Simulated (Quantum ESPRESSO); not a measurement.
# Short convergence ladders for HfAu (P4mm, 4 atoms in the cell)

```yaml
crystal:
  lattice:
    - [3.46644, 0.00000, 0.00000]
    - [0.00000, 3.46644, 0.00000]
    - [0.00000, 0.00000, 6.28892]
  atoms:
    - { symbol: Hf, position: [0.00000, 0.50000, 0.85953] }
    - { symbol: Hf, position: [0.50000, 0.00000, 0.14842] }
    - { symbol: Au, position: [0.00000, 0.50000, 0.37143] }
    - { symbol: Au, position: [0.50000, 0.00000, 0.62857] }
```

Base method: LDA (PZ), GBRV 1.5 ultrasoft (LDA) pseudopotentials (plane waves; Quantum ESPRESSO).

Base settings: ecutwfc = 40 Ry; ecutrho = 320 Ry; occupations = smearing; smearing = fermi-dirac; degauss = 0.0073499 Ry; potentials = {Hf: hf_lda_v1.uspp.F.UPF, Au: au_lda_v1.uspp.F.UPF}; K_POINTS = automatic 4 4 2 0 0 0; conv_thr = 1e-11 Ry; mixing_beta = 0.3.

The count of work is k-points × plane waves × bands × iterations; it is no time. Core times come from one kind of shared machine, to one figure; runs under 30 s give none.

**The plane-wave cutoff**

Moved along: ecutrho.

The mesh stays at the base's, so the ladder's end is converged at best in this setting alone.

Only quantities that move along the ladder and can be compared are tabulated.

```csv
ecutwfc,free energy less the last step's (meV/atom),pressure (GPa),largest difference of a force vector from the last step's (eV/Å),count of work / last,core time / last (rough)
14 Ry,8585.24,-306.84,0.442,0.075,–
16 Ry,3340.33,-150.49,0.490,0.092,–
22 Ry,146.42,-14.87,0.017,0.15,–
36 Ry,24.40,-6.23,0.001,0.30,0.2
40 Ry,13.26,-6.07,0.001,0.34,0.4
48 Ry,3.80,-5.69,0.000,0.47,0.4
80 Ry,0.00,-5.59,0.000,1.0,1
```

Coarsest ecutwfc that holds the free energy within 5 meV/atom: not settled: the last two steps still differ by 3.8 meV/atom, over half the tolerance, so the ladder does not show it.

Coarsest ecutwfc that holds the pressure within 1 GPa of the last step, with all finer ones: 36 Ry, at 0.30 of the last step's count of work and about 0.2 of the last step's time; the step before is off by 9.3 GPa.

Coarsest ecutwfc that holds the forces within 0.005 eV/Å of the last step, with all finer ones: 36 Ry, at 0.30 of the last step's count of work and about 0.2 of the last step's time; the step before is off by 0.017 eV/Å.

At the lowest cutoff the pressure lies 301 GPa under the last step's, the usual sign of Pulay stress in an incomplete plane-wave basis.

**The density cutoff**

The second cell is the first with its lattice scaled by 0.98.

The mesh stays at the base's, so the ladder's end is converged at best in this setting alone.

Only quantities that move along the ladder and can be compared are tabulated.

| ecutrho | free energy less the last step's (meV/atom) | energy of the compressed cell less the first (meV/atom) | pressure (GPa) | largest difference of a force vector from the last step's (eV/Å) | core time / last (rough) |
|---|---|---|---|---|---|
| 80 Ry | -28.92 | -11.51 | -3.01 | 0.054 | – |
| 120 Ry | 0.11 | -5.40 | -6.05 | 0.001 | 0.2 |
| 160 Ry | 0.30 | -5.39 | -6.06 | 0.000 | 0.2 |
| 240 Ry | -0.07 | -5.40 | -6.06 | 0.000 | 0.2 |
| 320 Ry | -0.06 | -5.39 | -6.07 | 0.000 | 0.5 |
| 400 Ry | 0.00 | -5.39 | -6.07 | 0.000 | 0.4 |
| 640 Ry | 0.00 | -5.40 | -6.07 | 0.000 | 1 |

Coarsest ecutrho that holds the free energy within 2 meV/atom of the last step, with all finer ones: 120 Ry, at about 0.2 of the last step's time; the step before is off by 29 meV/atom.

Coarsest ecutrho that holds the energy of the compressed cell less the first within 2 meV/atom of the last step, with all finer ones: 120 Ry, at about 0.2 of the last step's time; the step before is off by 6.1 meV/atom.

Coarsest ecutrho that holds the forces within 0.02 eV/Å of the last step, with all finer ones: 120 Ry, at about 0.2 of the last step's time; the step before is off by 0.054 eV/Å.

On the base run: the starting cell comes from a database of computed structures (which also holds hypothetical and non-ambient phases and stackings), without a prior relaxation at this level. Its lattice was rescaled by up to half a per cent. One atom was moved a little off its site on purpose. In the base run, with a pressure of about -6 GPa the cell is away from its equilibrium volume at this level. Without a gap this mesh is coarse (it stands for a supercell whose shortest vector is 13 Å).
